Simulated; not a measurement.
Unnamed-code run on MnO2 (rutile type, lowered to Cmm2 by one displaced Mn atom, 6 atoms in the cell): self-consistent single point.

Computed with LDA (PW92), default PAW files made with PBE (plane waves; the unnamed code).

```yaml
crystal:
  lattice:
    - [4.37800, 0.00000, 0.00000]
    - [0.00000, 4.37800, 0.00000]
    - [0.00000, 0.00000, 2.85565]
  atoms:
    - { symbol: Mn, position: [0.00000, 0.00000, 0.01751], spin: 3.0 }
    - { symbol: Mn, position: [0.50000, 0.50000, 0.50000], spin: -3.0 }
    - { symbol: O, position: [0.30500, 0.30500, 0.00000] }
    - { symbol: O, position: [0.80500, 0.19500, 0.50000] }
    - { symbol: O, position: [0.19500, 0.80500, 0.50000] }
    - { symbol: O, position: [0.69500, 0.69500, 0.00000] }
```
(The spins are starting values, not results.)

Reference input (self-consistent single point, DFT, LDA (PW92), plane waves, default PAW files made with PBE): basis.ecutwfc = 420 eV; kpoints.mp_grid.grid = 5 5 8; hamiltonian.xc = lda; hamiltonian.pseudopotentials = {kind: paw} (the program's default PAW files); magnetization.spin_polarized = true; scf.occupations.method = fermi_dirac; scf.occupations.width = 0.01 eV. This run's input differs from it in these lines:

Unnamed-code input:
```diff
@@ -16,3 +16,3 @@
 kpoints:
-  mp_grid: { grid: [5, 5, 8] }
+  mp_grid: { grid: [12, 12, 18] }
 hamiltonian:
@@ -23,3 +23,3 @@
 scf:
-  occupations: { method: fermi_dirac, width: 0.01 }
+  occupations: { method: fermi_dirac, width: 0.3 }
 output:
```

Output, abridged:

```
SCF iter   1: F=—  HF=-9903.493978 eV  |F-HF|=—  |Δ(HF+E_count)|=         —  Δρ=5.87e-2 (↑5.87e-2 ↓5.84e-2)  dr2=2.75e0  dr2_m=8.98e-1  M=0.003 μB ∫|m|=4.473 μB  β_m=0.30  ethr=3.10e-3  ⟨swp⟩=4.9  Hψ=108342  notcnv=0
Mixer restart at iter 1: flushing history
all-band conjugate gradients solve this SCF's bands
preconditioner: auto → Kerker (q_TF=auto, 2.722 Å⁻¹)
spin=Collinear: Kerker preconditioning applied to the charge; magnetization (m = ρ↑ − ρ↓) channel mixes plain (no charge-response kernel on spin).
   [... lines left out ...]
SCF iter  13: F=—  HF=-9904.124300 eV  |F-HF|=—  |Δ(HF+E_count)|=   1.08e-8  Δρ=4.25e-6 (↑4.25e-6 ↓3.63e-6)  dr2=2.95e-8  dr2_m=8.88e-10  M=0.001 μB ∫|m|=4.344 μB  β_m=0.76  ethr=8.44e-10  ⟨swp⟩=2.0  Hψ=35249  notcnv=0
SCF iter  14: F=-9904.124300 eV  HF=-9904.124300 eV  |F-HF|=6.93e-10  |Δ(HF+E_count)|=   1.12e-9  Δρ=7.24e-7 (↑7.24e-7 ↓6.09e-7)  dr2=7.96e-10  dr2_m=8.01e-12  M=0.001 μB ∫|m|=4.344 μB  ethr=5.45e-11  ⟨swp⟩=2.0  Hψ=91980  notcnv=0
SCF 1 converged in 14 iterations: F = -9904.124300 eV  dr2 = 7.96e-10
the search or the solves at the SCF's close seem to have found levels that the self-consistency loop had missed (the run counts 1) …
Magnetization: 0.0008 μB (27.0004 up, 26.9996 down)
Absolute magnetization: 4.3531 μB (∫|ρ↑−ρ↓|, with the PAW one-centre terms)
Spin contamination: 1.6967 ħ² per cell (⟨S²⟩ above its minimum at these occupations)
Per-site moments (μB) at R_I (Å): [(1.758773168638144, 0.7556797831354359), (-1.7830140481555377, 0.7713116619759268), (-0.025500955653275974, 0.7713116619759268), (0.026692808984942817, 0.7556797831354359), (0.02669280898494294, [...]
Free energy (F): -9904.124300 eV
   [... lines left out ...]
Fermi energy:    10.883853 eV
   [... lines left out ...]
  atom   6  O      0.08442227     0.08442227     0.05457221
--- Stress (GPa, compression-positive) ---
      -10.806271      -0.197634      -0.000000
       -0.197634     -10.806271      -0.000000
       -0.000000      -0.000000     -15.245754
  P = ⅓ Tr σ = -12.2861 GPa (-122.861 kbar)
  The stress holds the Pulay correction. Without it, at fixed plane waves, as pw.x and ABINIT print it: P = -13.5327 GPa
```

The run converged in 14 iterations. Against the reference run the free energy falls by 61.3 meV/atom, the pressure goes from -11.62 to -12.29 GPa and the largest force goes from 0.560 to 0.614 eV/Å. Mesh and smearing width change together here. The free energy falls because of the wide smearing's entropy term (-TS = -0.91 eV per cell), while the internal energy rises, so the fall is no measure of the mesh's error.

The starting cell has typed, rounded lattice constants, without a prior relaxation at this level. Its lattice was rescaled by up to half a per cent. One atom was moved a little off its site on purpose. The magnetic order is the one reached from the typed start; others were not searched systematically. With a pressure of about -12 GPa the cell is away from its equilibrium volume at this level. The unnamed code's pressure includes its estimate of the finite-basis (Pulay) stress. Without the estimate this run gives -13.53 GPa.

Cost on one core of a shared machine: roughly 3 min.
